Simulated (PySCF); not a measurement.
PySCF 2.14.0, BP86/def2-svp, df: Al(H)2(SiMe3) (C[Si](C)(C)[AlH2]), 16 atoms. The geometry is a generated start, not checked to be a minimum at this level.

- task: energy
- method: bp86
- basis: def2-svp
- two-electron scheme: density fitting
- mol.max_memory: 3000 MB
- mf.max_cycle: 100
- mf.init_guess: minao (default)
- mf.DIIS: CDIIS (default)
- mf.diis_space: 8 (default)
- mf.conv_tol: 1e-09 (default)
- mf.grids.level: 3 (default)
- basis functions: 133
- grid points: 188608

```xyz
16

Al    -2.1723     1.2580    -0.1540
H     -3.2688     1.3276     0.9658
H     -2.6433     2.0633    -1.4157
Si    -0.0412     0.0433     0.0132
C     -0.2504    -1.6564     0.9025
C      1.3435     0.9892     0.9707
C      0.6666    -0.3405    -1.7395
H      0.6834    -2.2064     0.9724
H     -0.6286    -1.5177     1.9123
H     -0.9640    -2.2822     0.3725
H      1.0266     1.2092     1.9868
H      1.5695     1.9359     0.4873
H      2.2671     0.4205     1.0300
H      0.8098     0.5762    -2.3046
H     -0.0202    -0.9661    -2.3035
H      1.6223    -0.8541    -1.6965
```

One run each on 2 threads, 1 BLAS thread. Values of level_shift (Hartree) tried: 0 (default), 0.1, 0.3, 1.

Q: Which value of level_shift (Hartree) needs the fewest Fock builds, and what happens away from it?

A: Fewest Fock builds, within one of each other: 0 (default) with 13, 0.1 with 12. The count rises to 34 at 1. All converge to one solution.

| level_shift (Hartree) | Fock builds | end |
|---|---|---|
| 0 (default) | 13 | same solution |
| 0.1 | 12 | same solution |
| 0.3 | 15 | same solution |
| 1 | 34 | same solution |
